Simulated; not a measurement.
The reference is TiB$_{2}$ (space group P6/mmm, No. 191; a = 3.032 Å, c = 3.224 Å; relaxed with 0.1 eV smearing). Axes: x lies along a and z along c of the hexagonal cell.

The values are results of PBE, no spin-orbit coupling, not measurements.

Perturbation: the cell is stretched by 1.50 % along x with no lateral relaxation; the atoms relax in the strained cell.

Predict the stress tensor and what it implies for the stiffness.

Stress of the strained cell less that of the base (GPa, compression positive):
```
   -9.4     0.0     0.0
    0.0    -0.9     0.0
    0.0     0.0    -1.4
```

Then −Δσ_ii/ε with ε = 0.0150 gives secant stiffness values (nonlinear terms included at this strain): C11 ≈ 624 GPa, C12 ≈ 62 GPa and C13 ≈ 96 GPa.

No phonon test of stability was made. All final runs are without spin polarisation.
